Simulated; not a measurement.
diamond-type Si, (110) cell, on its own PBE lattice.

```xyz
4
Lattice="3.8690 0.0000 0.0000 0.0000 5.4673 0.0000 0.0000 0.0000 3.8690" Properties=species:S:1:pos:R:3 pbc="T T T"
Si     0.0000     0.0000     0.0000
Si     1.9345     1.3668     0.0000
Si     1.9345     2.7337     1.9345
Si     0.0000     4.1005     1.9345
```

Values marked by level come from PBE (plane waves to 420 eV, PAW); r2SCAN (plane waves to 500 eV, PAW); HSE06 (plane waves to 420 eV, PAW); HSE06 with spin-orbit coupling (plane waves to 420 eV, PAW). Geometries and values that name no level are of the first. Values not marked SOC have no spin–orbit coupling; PBE gaps are too small against experiment. Its k-point mesh 8×6×8, Fermi–Dirac width 0.01 eV. HSE06 ran on meshes of its own (5×4×5, 4×3×4); its edges and gaps are taken over the mesh and over extra points off it, mostly where PBE has its edges.

All levels ran on one geometry.

| level | mesh | gap (eV) | valence edge over the mean potential (eV) | conduction edge (eV) |
|---|---|---|---|---|
| PBE | 8×6×8 | 0.60 | 4.67 | 5.27 |
| r2SCAN | 8×6×8 | 0.79 | 4.60 | 5.38 |
| HSE06 | 5×4×5 | ___ | ___ | ___ |
| HSE06+SOC | 4×3×4 | ___ | ___ | ___ |

Problem. Fill in the missing entries.

Solution. 
- HSE06, gap (eV): 1.16
- HSE06, valence edge over the mean potential (eV): 4.33
- HSE06, conduction edge (eV): 5.49
- HSE06+SOC, gap (eV): 1.16
- HSE06+SOC, valence edge over the mean potential (eV): 4.35
- HSE06+SOC, conduction edge (eV): 5.51
